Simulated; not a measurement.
Consider a (0001) superlattice of 1 layers of AlN and 5 of GaN (both in the wurtzite type), in-plane lattice that of GaN; the cell holds Al1N6Ga5.

Method: PBE (plane waves to 420 eV, PAW). Spin–orbit coupling is left out; PBE gaps are too small against experiment. Its k-point mesh 9×9×2, Fermi–Dirac width 0.01 eV.

Task: Predict its period and gap.

Result: The period comes out as 15.60 Å, the in-plane lattice vector comes out as 3.218 Å and the strain of bulk AlN held on this lattice, in plane and along the normal is +2.81 %, then -1.69 %. The PBE gap of the superlattice over the mesh and listed points off it comes out as 1.94 eV.
